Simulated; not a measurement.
## BaN (model structure, started from the ZnS type, F-43m, No. 216, 2 atoms in the cell): equilibrium lattice constant a by level of theory

No measured value is used here. All values are for the non-magnetic metal, run without spin polarisation. The cell has an odd number of electrons, so a magnetic state may lie lower and have a different lattice constant; none was tried.

| level (code) | value (Å) |
|---|---|
| LDA | 5.886 |
| PBE | 6.061 |
| PBEsol | 5.953 |
| r²SCAN | 6.044 |

Cutoffs differ between the levels. The program's density-functional and Hartree–Fock values are scalar-relativistic unless marked +SOC, with PAW data made under PBE.

A model structure was made by putting elements into a prototype or built by hand; it is no filed structure, need not be a known phase, and can be a saddle point held by its symmetry.

The program is a first-principles code.
